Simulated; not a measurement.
# Response to strain in K3Sb

The parent structure is K3Sb (space group P6_3/mmc, No. 194; a = 6.015 Å, c = 10.677 Å). Axes: x lies along a and z along c of the hexagonal cell.

Strains are applied to the cell and any free atomic positions relax.

Level of theory: DFT with PBEsol, PAW potentials and a 420 eV plane-wave cutoff, no spin-orbit coupling.

Notes on the quantities. energy relative to the base: free energy F.

| uniaxial strain ε_xx (%) | energy relative to the base (meV/atom) |
|---|---|
| -3 | 3.2 |
| -2.25 | 1.8 |
| -1.5 | ? |
| -0.75 | 0.2 |
| 0 | 0.0 |

Question: Fit ΔE = Aε² + Bε³ (ε in %) to the rows shown and predict the withheld row.

Answer: Least squares on the printed values gives A = 0.356 and B = -2.2e-17 meV/atom (largest residual 0.0 meV/atom); this predicts 0.8 meV/atom, and the run gives 0.8 meV/atom, in agreement.

Stability against distortions was not tested.
